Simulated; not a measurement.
CdSe under load (space group P6_3mc), PBE with spin-orbit coupling, rigid bands run with an electronic-structure code. Condition of this run: hydrostatic pressure of -1.4 GPa (compression positive) (the target of the relaxation). Band gap 0.49 eV, N_c = 4.27e17 cm⁻³ and N_v = 2.44e19 cm⁻³ at 300 K, conductivity masses along z (a = (4.34, 0.00, 0.00) Å; b = (-2.17, 3.76, 0.00) Å; c = (0.00, 0.00, 7.09) Å) of 0.0682 mₑ (electrons) and 1.17 mₑ (holes). Take k_BT = 0.02585 eV.

Q: What thermal injection velocity √(2k_BT/πm) limits a ballistic channel along the direction named?

A: 2.06e7 cm/s for electrons and 4.97e6 cm/s for holes, a ratio of √(m_h/m_e) = 4.14, for dilute carriers.

Q: Find the intrinsic carrier density and the intrinsic Fermi level.

A: n_i = √(N_c N_v) exp(−E_g/2k_BT) = 3.23e18 × exp(−9.48) = 2.5e14 cm⁻³. The level lies (k_BT/2) ln(N_v/N_c) = 52 meV from mid-gap (positive towards the conduction band). Each 0.1 eV added to the gap lowers n_i by a factor of 6.9.

Rigid bands with the computed gap; masses take one relaxation time for all states. Geometry: cell and atoms relaxed with PBEsol.
